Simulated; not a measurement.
This concerns the formation energy of the neutral B_Si in Si (diamond, Fd-3m). Reaction: B (R-3m) + 63 Si (diamond) → cell A.

Cell A: a supercell of 64 sites of Si (diamond, Fd-3m) with B on a Si site (4 Si at 2.10 Å); an odd number of electrons; spin state with PBE: no moments, k-point mesh 2×2×2.
```yaml
crystal:
  lattice:
    - [10.93941, 0.00000, 0.00000]
    - [0.00000, 10.93941, 0.00000]
    - [0.00000, 0.00000, 10.93941]
  atoms:
    - { symbol: Si, position: [0.12539, 0.37539, 0.12516] }
    - { symbol: Si, position: [0.00011, 0.99989, 0.25011] }
    - { symbol: Si, position: [0.12539, 0.12516, 0.37539] }
    - { symbol: Si, position: [0.00011, 0.25011, 0.99989] }
    - { symbol: Si, position: [0.37346, 0.37968, 0.37968] }
    - { symbol: Si, position: [0.25080, 0.99803, 0.99803] }
    - { symbol: Si, position: [0.37500, 0.12500, 0.12500] }
    - { symbol: Si, position: [0.25080, 0.25197, 0.25197] }
    - { symbol: Si, position: [0.12968, 0.37968, 0.62346] }
    - { symbol: Si, position: [0.00197, 0.99803, 0.74920] }
    - { symbol: Si, position: [0.12539, 0.12484, 0.87461] }
    - { symbol: Si, position: [0.00197, 0.25197, 0.50080] }
    - { symbol: Si, position: [0.37654, 0.37968, 0.87032] }
    - { symbol: Si, position: [0.25007, 0.99887, 0.50007] }
    - { symbol: Si, position: [0.37500, 0.12500, 0.62500] }
    - { symbol: Si, position: [0.25007, 0.25113, 0.74993] }
    - { symbol: Si, position: [0.12539, 0.87461, 0.12484] }
    - { symbol: Si, position: [0.00197, 0.50080, 0.25197] }
    - { symbol: Si, position: [0.12968, 0.62346, 0.37968] }
    - { symbol: Si, position: [0.00197, 0.74920, 0.99803] }
    - { symbol: Si, position: [0.37654, 0.87032, 0.37968] }
    - { symbol: Si, position: [0.25007, 0.50007, 0.99887] }
    - { symbol: Si, position: [0.37500, 0.62500, 0.12500] }
    - { symbol: Si, position: [0.25007, 0.74993, 0.25113] }
    - { symbol: Si, position: [0.12968, 0.87032, 0.62654] }
    - { symbol: Si, position: [0.00113, 0.50007, 0.74993] }
    - { symbol: Si, position: [0.12968, 0.62654, 0.87032] }
    - { symbol: Si, position: [0.00113, 0.74993, 0.50007] }
    - { symbol: Si, position: [0.37346, 0.87032, 0.87032] }
    - { symbol: Si, position: [0.26437, 0.51437, 0.51437] }
    - { symbol: B, position: [0.37500, 0.62500, 0.62500] }
    - { symbol: Si, position: [0.26437, 0.73563, 0.73563] }
    - { symbol: Si, position: [0.62461, 0.37539, 0.12484] }
    - { symbol: Si, position: [0.49920, 0.99803, 0.25197] }
    - { symbol: Si, position: [0.62461, 0.12484, 0.37539] }
    - { symbol: Si, position: [0.49920, 0.25197, 0.99803] }
    - { symbol: Si, position: [0.87516, 0.37539, 0.37539] }
    - { symbol: Si, position: [0.74989, 0.99989, 0.99989] }
    - { symbol: Si, position: [0.87500, 0.12500, 0.12500] }
    - { symbol: Si, position: [0.74989, 0.25011, 0.25011] }
    - { symbol: Si, position: [0.62032, 0.37968, 0.62654] }
    - { symbol: Si, position: [0.49993, 0.99887, 0.74993] }
    - { symbol: Si, position: [0.62461, 0.12516, 0.87461] }
    - { symbol: Si, position: [0.49993, 0.25113, 0.50007] }
    - { symbol: Si, position: [0.87484, 0.37539, 0.87461] }
    - { symbol: Si, position: [0.74803, 0.99803, 0.50080] }
    - { symbol: Si, position: [0.87500, 0.12500, 0.62500] }
    - { symbol: Si, position: [0.74803, 0.25197, 0.74920] }
    - { symbol: Si, position: [0.62461, 0.87461, 0.12516] }
    - { symbol: Si, position: [0.49993, 0.50007, 0.25113] }
    - { symbol: Si, position: [0.62032, 0.62654, 0.37968] }
    - { symbol: Si, position: [0.49993, 0.74993, 0.99887] }
    - { symbol: Si, position: [0.87484, 0.87461, 0.37539] }
    - { symbol: Si, position: [0.74803, 0.50080, 0.99803] }
    - { symbol: Si, position: [0.87500, 0.62500, 0.12500] }
    - { symbol: Si, position: [0.74803, 0.74920, 0.25197] }
    - { symbol: Si, position: [0.62032, 0.87032, 0.62346] }
    - { symbol: Si, position: [0.48563, 0.51437, 0.73563] }
    - { symbol: Si, position: [0.62032, 0.62346, 0.87032] }
    - { symbol: Si, position: [0.48563, 0.73563, 0.51437] }
    - { symbol: Si, position: [0.87516, 0.87461, 0.87461] }
    - { symbol: Si, position: [0.74887, 0.50007, 0.50007] }
    - { symbol: Si, position: [0.87500, 0.62500, 0.62500] }
    - { symbol: Si, position: [0.74887, 0.74993, 0.74993] }
```

Reference: B (R-3m), 12 atoms in the cell, k-point mesh 8×8×8 on the run's own vectors. Conventional cell: a = 4.898 Å, b = 4.898 Å, c = 12.546 Å, α = 90.00°, β = 90.00°, γ = 120.00°.

Reference: Si (diamond, Fd-3m), 64 atoms in the cell, the relaxed perfect crystal repeated, atoms not moved again, k-point mesh 2×2×2 on the run's own vectors.

Computed with an electronic-structure code (plane waves, PAW), its PAW set soft_1, cutoff 420 eV. The structures are at rest with PBE, within the held lattices. Neutral cells; Fermi-Dirac smearing of at most 0.05 eV in the solids, energies taken to zero width. Larger cells are relaxed from a start prepared with the learned potential CHGNet till forces fall under 0.03 eV/Å, which some starts already meet. A dispersion term (D3(BJ), or D4 for r2SCAN) was computed beside these levels and is taken off wherever the name lacks it. Space groups of crystals are read within 0.01 Å. Static lattices, no vibrational contributions. Cells are local rest points, mostly with their start's symmetry. Values are for these cell sizes. Mesh and cell size may move defect energies by 0.1 eV or more. Cell A has symmetry P-43m within 0.02 Å and got no random move, so less symmetric positions, which may lie lower, weren't tried.

Question: What value does PBE give?

Answer: 0.82 eV, for B (R-3m) + 63 Si (diamond) → cell A.

The program is a quantum-chemistry and plane-wave code.
